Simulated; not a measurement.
## Cu on the 1x1 (101) surface of tetragonal HfO2 (a metastable polymorph) (cut with top plane O), one in a 1x1 cell, started at the site 'bridge O-O (span 4.0 Å)'

Host crystal: tetragonal HfO2, with a band gap (PBE, scalar-relativistic without spin-orbit coupling).

The numbers are results of PBE (plane waves to 420 eV, PAW), not measurements.

Set-up: 19 atoms, 7.6 Å thick at the start under the adsorbate (thin: gaps and levels are the slab's own); mesh 6x3x1; 0.01 eV smearing; dipole correction on; 8 atoms held, the rest relaxed; no symmetry held; spin-polarised, no spin-orbit, no U, no dispersion correction. The starting moment vanished, though the cell has an odd number of electrons: this is a spin-paired state with a partly filled band, and a state with a moment may lie lower. At the end it is bonded to 2 Hf + O. In PBE it is, or lies within 0.03 eV of, the lowest of the starts that converged.

```
Quantity                                                                                                                                                           Value
--------------------------------------------------------------------------------------  --------------------------------------------------------------------------------
adsorption energy against an atom of fcc Cu                                                                                                                      2.27 eV
change of the step from the bottom to the top vacuum level, against the clean slab                                                                              0.093 eV
energy released by relaxation                                                                                                                                    0.45 eV
height of the binding atom over the mean of the host atoms within 0.3 Å of the top one                                                                           1.432 Å
magnetic moment of the cell                                                                                                                                      0.00 μB
nearest host atoms of the binding atom                                                                                            O at 1.95 Å, Hf at 2.86 Å, O at 3.23 Å
largest move of a host atom                                                                                                                                       0.36 Å
caution                                                                                 the clean host was not checked against rearrangement in a larger or rattled cell
note                                                                                                     in the relaxation the adsorbate left its starting site by 1.0 Å
cost                                                                                                                                      around 50 core-minutes (rough)
```

A negative adsorption energy means that the adsorbate is more stable on the surface than in its reference.
